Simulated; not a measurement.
A self-consistent single point of K2S (Fm-3m, 3 atoms in the cell) with the unnamed code.

Method of the run: HSE06, PAW files made with PBE (plane waves; the unnamed code).

```
K2S
1.0
    0.00000     3.65541     3.65541
    3.65541     0.00000     3.65541
    3.65541     3.65541     0.00000
K S
2 1
Direct
  0.75000   0.75000   0.75000
  0.25000   0.25000   0.25000
  0.00000   0.00000   0.00000
```

Reference input (self-consistent single point, DFT, HSE06, plane waves, PAW files made with PBE): basis.ecutwfc = 30.9 Ry; kpoints.mp_grid.grid = 4 4 4; hamiltonian.xc = hse06; hamiltonian.pseudopotentials = {kind: paw} (the program's default PAW files); scf.occupations.method = fixed. This run's input differs from it in these lines:

Unnamed-code input:
```diff
@@ -10,3 +10,3 @@
 basis:
-  ecutwfc: 30.9 Ry
+  ecutwfc: 18.4 Ry
 kpoints:
```

Log, with long lists cut:

```
   [... inner SCF lines left out ...]
SCF 1 stopped early in 4 iterations: F = -3980.483775 eV  dr2 = 3.01e-4
Functional: x = pbe(κ = 0.804, μ = 0.2195149727645171) + 0.25 (exact − pbe) at short range (hse, ω = 0.20786987370883472 Å⁻¹), c = pbe(β = 0.06672455060314922); HSE06 as pw.x's `hse` composes it (authors' and Libxc's form: `xc: wpbeh`)
Exchange kernel: α = 0.2500, screened, ω = 0.2079 Å⁻¹, Wigner–Seitz truncation, v(0) = 1044.9173 eV·Å³, q-mesh 4×4×4, nearest image of the exchange supercell L = 20.68 Å, pair-density grid 18×18×18, without the augmentation charges, whose exchange [...]
SCF 2 converged in 7 iterations: F = -3982.926282 eV  dr2 = 9.73e-8
hybrid outer 1: dexx = +3.638e-3 eV, tail = 5.37e-6 eV
Exchange kernel: α = 0.2500, screened, ω = 0.2079 Å⁻¹, Wigner–Seitz truncation, v(0) = 1044.9173 eV·Å³, q-mesh 4×4×4, nearest image of the exchange supercell L = 20.68 Å, pair-density grid 18×18×18, without the augmentation charges, whose exchange [...]
SCF 3 converged in 3 iterations: F = -3982.926294 eV  dr2 = 5.15e-9
hybrid outer 2: dexx = +6.767e-8 eV, tail = 1.19e-8 eV, Δε = 8.96e-4 eV (about 4.40e-5 eV left of the loop's levels)
hybrid SCF converged: 2 outer / 10 inner (+4 warm-up), last move |dexx| = 6.77e-8 eV, tail = 1.19e-8 eV
Stability not checked (fock_operator)
Free energy (F): -3982.926294 eV
Frozen-core exchange: fock
Internal energy: -3982.926294 eV  (E = F + TS)
E sigma→0 (E₀):  -3982.926294 eV
Fermi energy:    2.167938 eV
--- Forces (eV/Å), atoms counted from 1 ---
  atom   1  K     -0.00000000     0.00000000    -0.00000000
   [... zero for the other atoms too ...]
--- Stress (GPa, compression-positive) ---
        0.991245       0.000000       0.000000
        0.000000       0.991245      -0.000000
        0.000000      -0.000000       0.991245
  P = ⅓ Tr σ = 0.9912 GPa (9.912 kbar)
  The stress holds the Pulay correction. Without it, at fixed plane waves, as pw.x and ABINIT print it: P = -2.7294 GPa
```

The run converged, with 14 iterations in all over 3 SCF loops. Against the reference run the free energy goes up by 114 meV/atom, the pressure stays at 0.99 GPa and the gap on the mesh goes from 3.420 to 3.438 eV.

The starting cell comes from a database of computed structures (which also holds hypothetical and non-ambient phases and stackings), without a prior relaxation at this level. Its lattice was rescaled by a random factor within 2.5 % of one. The unnamed code's pressure includes its estimate of the finite-basis (Pulay) stress. Without the estimate this run gives -2.73 GPa. The cutoff lies below the one recommended for these files.
